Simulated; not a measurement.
This concerns the energy of configuration A over configuration B. The value is E(A) − E(B).

Cell A: a supercell of 128 sites of SiC (4H, P6₃mc) with V on a Si site (4 C at 1.97 Å); an odd number of electrons; spin state with PBE: net moment 1.0 μB a cell, k-point mesh 2×2×2.
```xyz
128
Lattice="12.3765 0.0000 0.0000 -6.1882 10.7183 0.0000 0.0000 0.0000 10.1293" Properties=species:S:1:pos:R:3 pbc="T T T"
Si     1.5474     0.8930     9.4991
Si    -0.0013     1.7871     4.4340
Si     0.0013     0.0008     6.9670
Si     0.0010     0.0020     1.9027
C      1.5477     0.8929     7.5958
C     -0.0008     1.7869     2.5312
C      0.0042     0.0071     5.0695
C      0.0009     0.0016     0.0058
Si     0.0004     3.5726     9.4995
Si    -1.5492     4.4648     4.4350
Si    -1.5467     2.6794     6.9673
Si    -1.5473     2.6797     1.9021
C      0.0006     3.5727     7.5947
C     -1.5479     4.4655     2.5310
C     -1.5472     2.6797     5.0697
C     -1.5472     2.6796     0.0042
Si    -1.5470     6.2528     9.4995
Si    -3.0941     7.1440     4.4340
Si    -3.0941     5.3595     6.9673
Si    -3.0941     5.3588     1.9021
C     -1.5468     6.2530     7.5947
C     -3.0941     7.1446     2.5312
C     -3.0941     5.3590     5.0697
C     -3.0941     5.3591     0.0042
Si    -3.0941     8.9324     9.4991
Si    -4.6405     9.8256     4.4351
Si    -4.6398     8.0395     6.9670
Si    -4.6389     8.0387     1.9027
C     -3.0941     8.9326     7.5958
C     -4.6411     9.8252     2.5305
C     -4.6329     8.0389     5.0695
C     -4.6394     8.0387     0.0058
Si     4.6408     0.8930     9.4991
Si     3.0941     1.7856     4.4351
Si     3.0941     0.0000     6.9673
Si     3.0941     0.0000     1.9032
C      4.6406     0.8929     7.5958
C      3.0941     1.7863     2.5305
C      3.0941     0.0000     5.0701
C      3.0941     0.0000     0.0054
Si     3.0941     3.5662     9.5003
Si     1.5401     4.4561     4.4335
Si     1.5470     2.6781     6.9670
Si     1.5458     2.6777     1.9027
C      3.0941     3.5646     7.6012
C      1.5458     4.4626     2.5293
C      1.5430     2.6724     5.0695
C      1.5461     2.6780     0.0058
Si     1.5453     6.2514     9.5016
Si    -0.0120     7.1445     4.4335
Si     0.0003     5.3593     6.9666
Si    -0.0010     5.3586     1.9030
C      1.5456     6.2515     7.5981
C     -0.0036     7.1461     2.5293
C     -0.0028     5.3576     5.0683
C     -0.0010     5.3586     0.0064
Si    -0.0057     8.9352     9.5003
Si    -1.5478     9.8256     4.4351
Si    -1.5484     8.0395     6.9670
Si    -1.5493     8.0387     1.9027
C     -0.0071     8.9360     7.6012
C     -1.5471     9.8252     2.5305
C     -1.5553     8.0389     5.0695
C     -1.5489     8.0387     0.0058
Si     7.7350     0.8929     9.4995
Si     6.1896     1.7871     4.4340
Si     6.1869     0.0008     6.9670
Si     6.1872     0.0020     1.9027
C      7.7349     0.8927     7.5947
C      6.1891     1.7869     2.5312
C      6.1840     0.0071     5.0695
C      6.1874     0.0016     0.0058
Si     6.1878     3.5726     9.4995
Si     4.6481     4.4561     4.4335
Si     4.6412     2.6781     6.9670
Si     4.6424     2.6777     1.9027
C      6.1876     3.5727     7.5947
C      4.6425     4.4626     2.5293
C      4.6452     2.6724     5.0695
C      4.6421     2.6780     0.0058
Si     4.6429     6.2514     9.5016
V      3.0941     7.1456     4.4256
Si     3.0941     5.3537     6.9807
Si     3.0941     5.3492     1.8959
C      4.6427     6.2515     7.5981
C      3.0941     7.1456     2.4586
C      3.0941     5.2935     5.0938
C      3.0941     5.3521    -0.0022
Si     3.0941     8.9339     9.5016
Si     1.5420     9.8361     4.4335
Si     1.5423     8.0415     6.9807
Si     1.5385     8.0437     1.8959
C      3.0941     8.9337     7.5981
C      1.5448     9.8280     2.5293
C      1.4902     8.0716     5.0938
C      1.5409     8.0423    -0.0022
Si    10.8298     0.8929     9.4995
Si     9.2824     1.7888     4.4350
Si     9.2824    -0.0003     6.9666
Si     9.2824     0.0012     1.9030
C     10.8298     0.8927     7.5947
C      9.2824     1.7874     2.5310
C      9.2824     0.0032     5.0683
C      9.2824     0.0012     0.0064
Si     9.2824     3.5728     9.4987
Si     7.7374     4.4648     4.4350
Si     7.7350     2.6794     6.9673
Si     7.7356     2.6797     1.9021
C      9.2824     3.5728     7.5946
C      7.7362     4.4655     2.5310
C      7.7355     2.6797     5.0697
C      7.7354     2.6796     0.0042
Si     7.7352     6.2528     9.4995
Si     6.2003     7.1445     4.4335
Si     6.1880     5.3593     6.9666
Si     6.1893     5.3586     1.9030
C      7.7351     6.2530     7.5947
C      6.1918     7.1461     2.5293
C      6.1910     5.3576     5.0683
C      6.1893     5.3586     0.0064
Si     6.1939     8.9352     9.5003
Si     4.6463     9.8361     4.4335
Si     4.6459     8.0415     6.9807
Si     4.6498     8.0437     1.8959
C      6.1953     8.9360     7.6012
C      4.6434     9.8280     2.5293
C      4.6980     8.0716     5.0938
C      4.6473     8.0423    -0.0022
```

Cell B: a supercell of 128 sites of SiC (4H, P6₃mc) with V on a Si site (4 C at 1.97–1.99 Å); an odd number of electrons; spin state with PBE: net moment 1.0 μB a cell, k-point mesh 2×2×2.
```yaml
crystal:
  lattice:
    - [12.37648, 0.00000, 0.00000]
    - [-6.18824, 10.71835, 0.00000]
    - [0.00000, 0.00000, 10.12934]
  atoms:
    - { symbol: Si, position: [0.16647, 0.08317, 0.93769] }
    - { symbol: Si, position: [0.08312, 0.16654, 0.43766] }
    - { symbol: Si, position: [0.99991, 0.00009, 0.68760] }
    - { symbol: Si, position: [0.99999, 0.00001, 0.18784] }
    - { symbol: C, position: [0.16574, 0.08243, 0.74966] }
    - { symbol: C, position: [0.08312, 0.16656, 0.24981] }
    - { symbol: C, position: [0.99996, 0.00004, 0.50025] }
    - { symbol: C, position: [0.99998, 0.00002, 0.00047] }
    - { symbol: Si, position: [0.16656, 0.33328, 0.93793] }
    - { symbol: Si, position: [0.08312, 0.41658, 0.43766] }
    - { symbol: Si, position: [0.99975, 0.24988, 0.68783] }
    - { symbol: Si, position: [0.99990, 0.24995, 0.18781] }
    - { symbol: C, position: [0.16633, 0.33317, 0.74984] }
    - { symbol: C, position: [0.08312, 0.41655, 0.24981] }
    - { symbol: C, position: [0.99994, 0.24997, 0.50038] }
    - { symbol: C, position: [0.99992, 0.24996, 0.00042] }
    - { symbol: Si, position: [0.16647, 0.58331, 0.93769] }
    - { symbol: Si, position: [0.08332, 0.66665, 0.43777] }
    - { symbol: Si, position: [0.99991, 0.49982, 0.68760] }
    - { symbol: Si, position: [0.99999, 0.49998, 0.18784] }
    - { symbol: C, position: [0.16574, 0.58331, 0.74966] }
    - { symbol: C, position: [0.08333, 0.66666, 0.24971] }
    - { symbol: C, position: [0.99996, 0.49993, 0.50025] }
    - { symbol: C, position: [0.99998, 0.49996, 0.00047] }
    - { symbol: Si, position: [0.16667, 0.83333, 0.93772] }
    - { symbol: Si, position: [0.08332, 0.91668, 0.43777] }
    - { symbol: Si, position: [0.00012, 0.75006, 0.68783] }
    - { symbol: Si, position: [0.99999, 0.74999, 0.18780] }
    - { symbol: C, position: [0.16667, 0.83333, 0.74973] }
    - { symbol: C, position: [0.08333, 0.91667, 0.24971] }
    - { symbol: C, position: [0.00002, 0.75001, 0.50038] }
    - { symbol: C, position: [0.00000, 0.75000, 0.00030] }
    - { symbol: Si, position: [0.41669, 0.08317, 0.93769] }
    - { symbol: Si, position: [0.33331, 0.16662, 0.43780] }
    - { symbol: Si, position: [0.24994, 0.99988, 0.68783] }
    - { symbol: Si, position: [0.25001, 0.00001, 0.18780] }
    - { symbol: C, position: [0.41669, 0.08243, 0.74966] }
    - { symbol: C, position: [0.33333, 0.16667, 0.24981] }
    - { symbol: C, position: [0.24999, 0.99998, 0.50038] }
    - { symbol: C, position: [0.25000, 0.00000, 0.00030] }
    - { symbol: Si, position: [0.41593, 0.33187, 0.93886] }
    - { symbol: Si, position: [0.33275, 0.41637, 0.43754] }
    - { symbol: Si, position: [0.24859, 0.24880, 0.68754] }
    - { symbol: Si, position: [0.24967, 0.24976, 0.18803] }
    - { symbol: C, position: [0.41267, 0.32534, 0.75267] }
    - { symbol: C, position: [0.33286, 0.41643, 0.24917] }
    - { symbol: C, position: [0.24970, 0.24976, 0.50019] }
    - { symbol: C, position: [0.24946, 0.24965, 0.00088] }
    - { symbol: Si, position: [0.41593, 0.58407, 0.93886] }
    - { symbol: Si, position: [0.33331, 0.66669, 0.43780] }
    - { symbol: Si, position: [0.24859, 0.49978, 0.68754] }
    - { symbol: Si, position: [0.24967, 0.49991, 0.18803] }
    - { symbol: C, position: [0.41267, 0.58733, 0.75267] }
    - { symbol: C, position: [0.33333, 0.66667, 0.24981] }
    - { symbol: C, position: [0.24970, 0.49994, 0.50019] }
    - { symbol: C, position: [0.24946, 0.49981, 0.00088] }
    - { symbol: Si, position: [0.41669, 0.83353, 0.93769] }
    - { symbol: Si, position: [0.33335, 0.91668, 0.43777] }
    - { symbol: Si, position: [0.24994, 0.75006, 0.68783] }
    - { symbol: Si, position: [0.25001, 0.74999, 0.18780] }
    - { symbol: C, position: [0.41669, 0.83426, 0.74966] }
    - { symbol: C, position: [0.33334, 0.91667, 0.24971] }
    - { symbol: C, position: [0.24999, 0.75001, 0.50038] }
    - { symbol: C, position: [0.25000, 0.75000, 0.00030] }
    - { symbol: Si, position: [0.66666, 0.08333, 0.93779] }
    - { symbol: Si, position: [0.58342, 0.16654, 0.43766] }
    - { symbol: Si, position: [0.50018, 0.00009, 0.68760] }
    - { symbol: Si, position: [0.50002, 0.00001, 0.18784] }
    - { symbol: C, position: [0.66673, 0.08336, 0.74973] }
    - { symbol: C, position: [0.58345, 0.16656, 0.24981] }
    - { symbol: C, position: [0.50007, 0.00004, 0.50025] }
    - { symbol: C, position: [0.50004, 0.00002, 0.00047] }
    - { symbol: Si, position: [0.66672, 0.33328, 0.93793] }
    - { symbol: Si, position: [0.58363, 0.41637, 0.43754] }
    - { symbol: Si, position: [0.50022, 0.24880, 0.68754] }
    - { symbol: Si, position: [0.50009, 0.24976, 0.18803] }
    - { symbol: C, position: [0.66683, 0.33317, 0.74984] }
    - { symbol: C, position: [0.58357, 0.41643, 0.24917] }
    - { symbol: C, position: [0.50006, 0.24976, 0.50019] }
    - { symbol: C, position: [0.50019, 0.24965, 0.00088] }
    - { symbol: Si, position: [0.66813, 0.58407, 0.93886] }
    - { symbol: Si, position: [0.58363, 0.66725, 0.43754] }
    - { symbol: V, position: [0.50000, 0.50000, 0.69219] }
    - { symbol: Si, position: [0.50000, 0.50000, 0.18808] }
    - { symbol: C, position: [0.67466, 0.58733, 0.75267] }
    - { symbol: C, position: [0.58357, 0.66714, 0.24917] }
    - { symbol: C, position: [0.50000, 0.50000, 0.49579] }
    - { symbol: C, position: [0.50000, 0.50000, 0.99931] }
    - { symbol: Si, position: [0.66672, 0.83344, 0.93793] }
    - { symbol: Si, position: [0.58342, 0.91688, 0.43766] }
    - { symbol: Si, position: [0.50022, 0.75141, 0.68754] }
    - { symbol: Si, position: [0.50009, 0.75033, 0.18803] }
    - { symbol: C, position: [0.66683, 0.83367, 0.74984] }
    - { symbol: C, position: [0.58345, 0.91688, 0.24981] }
    - { symbol: C, position: [0.50006, 0.75030, 0.50019] }
    - { symbol: C, position: [0.50019, 0.75054, 0.00088] }
    - { symbol: Si, position: [0.91667, 0.08333, 0.93779] }
    - { symbol: Si, position: [0.83333, 0.16667, 0.43773] }
    - { symbol: Si, position: [0.75012, 0.00025, 0.68783] }
    - { symbol: Si, position: [0.75005, 0.00010, 0.18781] }
    - { symbol: C, position: [0.91664, 0.08336, 0.74973] }
    - { symbol: C, position: [0.83333, 0.16667, 0.24975] }
    - { symbol: C, position: [0.75003, 0.00006, 0.50038] }
    - { symbol: C, position: [0.75004, 0.00008, 0.00042] }
    - { symbol: Si, position: [0.91667, 0.33334, 0.93779] }
    - { symbol: Si, position: [0.83346, 0.41658, 0.43766] }
    - { symbol: Si, position: [0.75012, 0.24988, 0.68783] }
    - { symbol: Si, position: [0.75005, 0.24995, 0.18781] }
    - { symbol: C, position: [0.91664, 0.33327, 0.74973] }
    - { symbol: C, position: [0.83344, 0.41655, 0.24981] }
    - { symbol: C, position: [0.75003, 0.24997, 0.50038] }
    - { symbol: C, position: [0.75004, 0.24996, 0.00042] }
    - { symbol: Si, position: [0.91683, 0.58331, 0.93769] }
    - { symbol: Si, position: [0.83338, 0.66669, 0.43780] }
    - { symbol: Si, position: [0.75120, 0.49978, 0.68754] }
    - { symbol: Si, position: [0.75024, 0.49991, 0.18803] }
    - { symbol: C, position: [0.91757, 0.58331, 0.74966] }
    - { symbol: C, position: [0.83333, 0.66667, 0.24981] }
    - { symbol: C, position: [0.75024, 0.49994, 0.50019] }
    - { symbol: C, position: [0.75035, 0.49981, 0.00088] }
    - { symbol: Si, position: [0.91683, 0.83353, 0.93769] }
    - { symbol: Si, position: [0.83346, 0.91688, 0.43766] }
    - { symbol: Si, position: [0.75120, 0.75141, 0.68754] }
    - { symbol: Si, position: [0.75024, 0.75033, 0.18803] }
    - { symbol: C, position: [0.91757, 0.83426, 0.74966] }
    - { symbol: C, position: [0.83344, 0.91688, 0.24981] }
    - { symbol: C, position: [0.75024, 0.75030, 0.50019] }
    - { symbol: C, position: [0.75035, 0.75054, 0.00088] }
```

Plane-wave PAW calculations with the program, its default PAW set, cutoff 420 eV. The structures are at rest with PBE, within the held lattices; other levels are single points on them. Some cells are metallic or hold partly filled levels, where a hybrid on a coarse mesh is less sure. Neutral cells; Fermi-Dirac smearing of at most 0.05 eV in the solids, energies taken to zero width. The lattices are those relaxed with PBE, so at other levels the solids can be strained, which adds to the spread. Larger cells are relaxed from a start prepared with the learned potential CHGNet till forces fall under 0.03 eV/Å, which some starts already meet. A dispersion term (D3(BJ), or D4 for r2SCAN) was computed beside these levels and is taken off wherever the name lacks it. Nuclei at rest; no vibrational terms. The structures are the rest points that the relaxations reached, not proven lowest. No search over spin orders was made beyond those shown. No correction for cell size. Cell A has symmetry P3m1 within 0.02 Å and got no random move, so less symmetric positions, which may lie lower, weren't tried. Cell B has symmetry P3m1 within 0.02 Å and got no random move, so less symmetric positions, which may lie lower, weren't tried.

Question: What value does PBE give?

Answer: 0.01 eV for A less B, too close to call.

Question: List the value at the remaining levels and say how far they part.

Answer: 
```
Functional  value (eV)  less PBE
----------  ----------  --------
HSE06             0.02      0.01
```

The levels shown span only 0.01 eV, too little to tell them apart.
